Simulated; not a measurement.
Start of a relaxation of InTe on CdI2 (CdI2 octahedral (1T); InTe a predicted or substrate-bound sheet, here free; layers strained to one cell):

```xyz
7
Lattice="4.2465 0.0000 0.0000 -2.1232 3.6776 0.0000 0.0000 0.0000 30.1200" Properties=species:S:1:pos:R:3 pbc="T T T"
I      2.1232     1.2259     9.0000
Cd     0.0000     0.0000    10.7200
I      0.0000     2.4517    12.4400
Te     0.0000     0.0000    15.5400
In     2.1232     1.2259    16.9200
In     2.1232     1.2259    19.7400
Te     0.0000     0.0000    21.1200
```

Method: PBE+D3(BJ) (plane waves to 420 eV, PAW). Spin–orbit coupling is left out. Its k-point mesh 9×9×1, Fermi–Dirac width 0.01 eV. A dipole correction is on.

Held fixed: the whole cell; free forces relaxed under 0.012 eV/Å.

Question: What does it relax into, and how much energy is released?

Answer: The energy falls by 0.033 eV, and the end has space group P3m1, which the start had and the run cannot lower; the largest move of an atom within the cell is 0.158 Å (I1).

```xyz
7
Lattice="4.2465 0.0000 0.0000 -2.1232 3.6776 0.0000 0.0000 0.0000 30.1200" Properties=species:S:1:pos:R:3 pbc="T T T"
I      2.1232     1.2259     8.8421
Cd     0.0000     0.0000    10.5778
I      0.0000     2.4517    12.3084
Te     0.0000     0.0000    15.6084
In     2.1232     1.2259    17.0452
In     2.1232     1.2259    19.8285
Te     0.0000     0.0000    21.2697
```
